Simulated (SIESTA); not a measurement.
**A self-consistent single point of CaF2 (I4mm, 3 atoms in the cell) with SIESTA**

Level of theory: GGA PBE, numerical atomic orbitals DZP, PseudoDojo PBE standard norm-conserving potentials (rewritten from UPF to PSML) in SIESTA 5.4.2.

Input:

```
# files in the folder: Ca.psml F.psml (PseudoDojo PBE standard)
SystemName  CaF2
SystemLabel caf2

NumberOfAtoms                3
NumberOfSpecies              2
%block ChemicalSpeciesLabel
  1 20 Ca
  2 9 F
%endblock ChemicalSpeciesLabel
LatticeConstant              1.0 Ang
%block LatticeVectors
     0.000000000    2.743650000    2.743650000
     2.743650000    0.000000000    2.743650000
     2.743650000    2.743650000    0.000000000
%endblock LatticeVectors
AtomicCoordinatesFormat      ScaledCartesian
%block AtomicCoordinatesAndAtomicSpecies
    -0.000000000   -0.000000000    0.050000278  1
     1.371825000    1.371825000    1.371825000  2
     4.115475000    4.115475000    4.115475000  2
%endblock AtomicCoordinatesAndAtomicSpecies

XC.functional                GGA
XC.authors                   PBE
PAO.BasisSize                DZP
PAO.EnergyShift              0.01 Ry
MeshCutoff                   350 Ry
%block kgrid.MonkhorstPack
    6   0   0  0.0
    0   6   0  0.0
    0   0   6  0.0
%endblock kgrid.MonkhorstPack
OccupationFunction           FD
ElectronicTemperature        232.09 K

MaxSCFIterations             150
SCF.Mixer.Method             Pulay
SCF.Mixer.Weight             0.2
SCF.Mixer.History            8
SCF.DM.Tolerance             1.0E-05
Diag.ParallelOverK           true
WriteForces                  true
Charge.Mulliken              end
```

Output, abridged:

```
reinit: Reading from file input.fdf

reinit: System Name: CaF2
reinit: System Label: caf2

coor:   Atomic-coordinates input format  =     Cartesian coordinates
coor:                                          (in units of alat)

siesta: Atomic coordinates (Bohr) and species
siesta:     -0.00000  -0.00000   0.09449  1        1
siesta:      2.59237   2.59237   2.59237  2        2
siesta:      7.77712   7.77712   7.77712  2        3

siesta: System type = bulk

initatomlists: Number of atoms, orbitals, and projectors:      3    35    44

siesta: ******************** Simulation parameters ****************************
redata: Spin configuration                          = none
redata: Time-Reversal Symmetry                      = T
redata: Number of Atomic Species                    =        2
redata: Mesh Cutoff                                 =   350.0000 Ry
redata: Net charge of the system                    =     0.0000 |e|
redata: Min. number of SCF Iter                     =        0
redata: Max. number of SCF Iter                     =      150
redata: SCF convergence failure will abort job
redata: SCF mix quantity                            = Hamiltonian
redata: Mix DM or H after convergence               =   F
redata: Recompute H after scf cycle                 =   F
redata: Mix DM in first SCF step                    =   T
redata: No kicks to SCF
redata: DM Mixing Weight for Kicks                  =     0.5000
redata: Require Harris convergence for SCF          =   F
redata: Harris energy tolerance for SCF             =     0.000100 eV
redata: Require DM convergence for SCF              =   T
redata: DM tolerance for SCF                        =     0.000010
redata: Require EDM convergence for SCF             =   F
redata: EDM tolerance for SCF                       =     0.001000 eV
redata: Require H convergence for SCF               =   T
   [... lines left out ...]
diag: Parallel distribution                         =     1 x     1
diag: Used triangular part                          = Lower
diag: Absolute tolerance                            =  0.100E-15
diag: Orthogonalization factor                      =  0.100E-05
diag: Memory factor                                 =  1.0000

superc: Internal auxiliary supercell:     5 x     5 x     5  =     125
superc: Number of atoms, orbitals, and projectors:    375   4375   5500

                        Single-point calculation

superc: Internal auxiliary supercell:     5 x     5 x     5  =     125
superc: Number of atoms, orbitals, and projectors:    375   4375   5500

outcell: Unit cell vectors (Ang):
        0.000000    2.743650    2.743650
        2.743650    0.000000    2.743650
        2.743650    2.743650    0.000000

outcell: Cell vector modules (Ang)   :    3.880107    3.880107    3.880107
outcell: Cell angles (23,13,12) (deg):     60.0000     60.0000     60.0000
outcell: Cell volume (Ang**3)        :     41.3063
new_DM -- step:     1
Initializing Density Matrix...

Attempting to read DM from file... Failed...
DM filled with atomic data:

InitMesh: MESH = 36 x 36 x 36 = 46656
InitMesh: Mesh cutoff (required, used) =   350.000   356.871 Ry

stepf: Fermi-Dirac step function
        iscf     Eharris(eV)        E_KS(eV)     FreeEng(eV)     dDmax    Ef(eV) dHmax(eV)
   scf:    1    -2399.334791    -2398.785282    -2398.785282  1.046470 -9.573360  4.797499
   scf:    2    -2399.790327    -2399.336028    -2399.336028  0.120915 -5.604404  2.566004
   scf:    3    -2399.640085    -2399.559590    -2399.559590  0.151009 -6.317316  0.618451
   scf:    4    -2399.569108    -2399.566840    -2399.566840  0.054173 -6.744253  0.205902
   scf:    5    -2399.496842    -2399.537630    -2399.537630  0.049187 -6.767993  0.958376
   scf:    6    -2399.581954    -2399.568001    -2399.568001  0.054167 -6.708882  0.043170
   scf:    7    -2399.568030    -2399.568016    -2399.568016  0.000310 -6.707090  0.037968
   scf:    8    -2399.568085    -2399.568064    -2399.568064  0.002191 -6.702958  0.000970
mix: Pulay -- inversion failed, > SVD [rank/size] 4 / 7
   scf:    9    -2399.568064    -2399.568064    -2399.568064  0.000062 -6.703546  0.000374
mix: Pulay -- inversion failed, > SVD [rank/size] 4 / 7
   scf:   10    -2399.568064    -2399.568064    -2399.568064  0.000026 -6.703582  0.000036
mix: Pulay -- inversion failed, > SVD [rank/size] 4 / 7
   scf:   11    -2399.568064    -2399.568064    -2399.568064  0.000004 -6.703579  0.000028
SCF Convergence by DM+H criterion
max |DM_out - DM_in|         :     0.0000036832
max |H_out - H_in|      (eV) :     0.0000283347
SCF cycle converged after 11 iterations

Using DM_out to compute the final energy and forces

siesta: E_KS(eV) =            -2399.5681

siesta: E_KS - E_eggbox =     -2399.5681

siesta: Atomic forces (eV/Ang):
     1   -0.000023   -0.000023   -0.375771
     2    0.000066    0.000066    0.190850
     3   -0.000045   -0.000045    0.190744
   Tot   -0.000001   -0.000001    0.005822
   Max    0.375771
   Res    0.154204    sqrt( Sum f_i^2 / 3N )
   Max    0.375771    constrained

Stress tensor Voigt[x,y,z,yz,xz,xy] (kbar):      -23.40      -23.40      -21.60       -0.07       -0.07       -0.07
(Free)E + p*V (eV/cell)    -2398.9802
Target enthalpy (eV/cell)    -2399.5681

siesta: Program's energy decomposition (eV):
siesta: Ebs     =      -494.683510
siesta: Eions   =      3848.061641
siesta: Ena     =       745.149151
siesta: Ekin    =      1251.248155
siesta: Enl     =       -54.363130
siesta: Eso     =         0.000000
siesta: Edftu   =         0.000000
siesta: DEna    =        10.759579
siesta: DUscf   =         0.798929
siesta: DUext   =         0.000000
siesta: Ex      =      -474.906127
siesta: Ec      =       -30.192981
siesta: Exc     =      -505.099108
siesta: Eharris =     -2399.568064
siesta: Etot    =     -2399.568064
siesta: FreeEng =     -2399.568064

siesta: Atomic forces (eV/Ang):
siesta:      1   -0.000023   -0.000023   -0.375771
siesta:      2    0.000066    0.000066    0.190850
siesta:      3   -0.000045   -0.000045    0.190744
siesta: ----------------------------------------
siesta:    Tot   -0.000001   -0.000001    0.005822

siesta: Stress tensor (static) (eV/Ang**3):
siesta:    -0.014607   -0.000046   -0.000046
siesta:    -0.000046   -0.014607   -0.000046
siesta:    -0.000046   -0.000046   -0.013480

siesta: Cell volume =         41.306284 Ang**3

siesta: Pressure (static):
siesta:                Solid            Molecule  Units
siesta:           0.00015500          0.00006561  Ry/Bohr**3
siesta:           0.01423154          0.00602379  eV/Ang**3
siesta:          22.80143424          9.65118344  kBar

mulliken: Atomic and Orbital Populations:

Species: Ca
Atom  Qatom  Qorb
               3s      4s      4s      3py     3pz     3px     4py     4pz
               4px
   1  8.916   1.987   0.446  -0.096   1.996   1.997   1.996   0.196   0.196
              0.196

Species: F
Atom  Qatom  Qorb
               2s      2s      2py     2pz     2px     2py     2pz     2px
               3Pdxy   3Pdyz   3Pdz2   3Pdxz   3Pdx2-y2
   2  7.542   1.890  -0.013   2.134   2.134   2.134  -0.249  -0.249  -0.249
              0.002   0.002   0.003   0.002   0.003
   3  7.542   1.890  -0.013   2.134   2.134   2.134  -0.249  -0.249  -0.249
              0.002   0.002   0.003   0.002   0.003

mulliken: Qtot =       24.000

Mulliken Atomic Populations:
Atom #   charge [q] valence [e]  Species
     1     1.084392    8.915608  Ca
     2    -0.542196    7.542196  F
     3    -0.542196    7.542196  F
 Total     0.000000
```

The run converged in 11 iterations.

The starting cell has typed, rounded lattice constants, without a prior relaxation at this level. Its lattice was rescaled by up to half a per cent. One atom was moved a little off its site on purpose. Values carry the incompleteness of an atom-centred basis.
